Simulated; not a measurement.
H on the 1x1 (100) surface of LaB6 (cut with top plane La), one in a 2x2 cell, energies for each (69.1 Å²). Energies are against ½ H2(g), without zero-point or thermal terms; each row is named by its start.

Computed with PBE (plane waves to 420 eV, PAW).

Set-up: 61 atoms, 7.7 Å thick at the start under the adsorbate (thin: gaps and levels are the slab's own); mesh 4x4x1; 0.1 eV smearing; dipole correction on; 28 atoms held, the rest relaxed; each run with such symmetry as its start has; no spin, no spin-orbit, no U, no dispersion correction.

A negative adsorption energy means that the adsorbate is more stable on the surface than in its reference. Heights count from the host atoms within 0.3 Å of the top one.

```json
[
 {"starting site": "top B", "E_ads (eV)": "?", "height (Å)": "0.72", "nearest host atom (Å)": "B 1.23", "bonded to": "B", "Δ work function (eV)": "0.08", "lateral drift (Å)": "0.0"},
 {"starting site": "top La", "E_ads (eV)": "0.23", "height (Å)": "2.28", "nearest host atom (Å)": "La 2.19", "bonded to": "La", "Δ work function (eV)": "1.32", "lateral drift (Å)": "0.0"},
 {"starting site": "hollow B-B-La-La", "E_ads (eV)": "?", "height (Å)": "1.48", "nearest host atom (Å)": "La 2.38", "bonded to": "2 La", "Δ work function (eV)": "0.39", "lateral drift (Å)": "0.0"},
 {"starting site": "bridge B-La (span 2.9 Å)", "E_ads (eV)": "0.23", "height (Å)": "2.28", "nearest host atom (Å)": "La 2.19", "bonded to": "La", "Δ work function (eV)": "1.31", "lateral drift (Å)": "1.4"}
]
```

What belongs in the gaps?


- top B, E_ads (eV): -0.48
- hollow B-B-La-La, E_ads (eV): -0.08
